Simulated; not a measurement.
Consider a 20-atom cell of (Li,Na)NbO3 started in the LiNbO3 type structure, site fractions Li 0.500, Na 0.500, short-range order -0.33 in the first shell of the mixed sites (0 is random, a negative value favours unlike neighbours), space group Pc at the end. Its relaxed geometry:

```xyz
20
Lattice="2.6920 -4.6627 0.0000 2.6767 1.5454 4.6206 -5.5465 -3.2023 4.7687" Properties=species:S:1:pos:R:3 pbc="T T T"
Li    -2.5665    -1.5969     5.3324
Na     2.6521    -1.5427     5.6538
Li     0.1070     0.1770     2.9480
Na    -0.0912    -3.1957     8.0381
Nb     0.0055     0.0319     0.0003
Nb     0.0039    -3.2012     4.7009
Nb    -2.7429    -1.6123     2.3847
Nb     2.6949    -1.4576     2.3166
O     -0.5041    -4.8471     3.8506
O      2.0986    -0.0100     3.7335
O     -1.2439    -2.0834     3.7992
O     -1.3862    -5.0964     8.5100
O     -3.9753    -2.7907     3.8662
O      1.5285    -2.8490     3.7264
O      0.9594    -4.4414     6.1178
O      1.0155    -1.0746     1.4663
O      0.3585    -1.7139     6.1257
O     -2.5074    -6.2994     6.1836
O      1.0608    -5.1090     1.4819
O     -1.7843    -3.5157     6.1107
```

Methods: PBE (plane waves to 420 eV, PAW); HSE06 (plane waves to 420 eV, PAW). Geometries and values that name no level are of the first. No spin–orbit coupling; the runs are not spin-polarised; PBE gaps are too small against experiment. Its k-point mesh 4×4×3, Fermi–Dirac width 0.01 eV. HSE06 ran on meshes of its own (3×3×2); its edges and gaps are taken over the mesh and over extra points off it, mostly where PBE has its edges.

**Question.** Predict the alloy's gap in PBE and in HSE06 at this geometry.

**Answer.** The PBE gap over the mesh and a search of the zone is 2.93 eV. The HSE06 gap (3×3×2 mesh) is 4.31 eV.
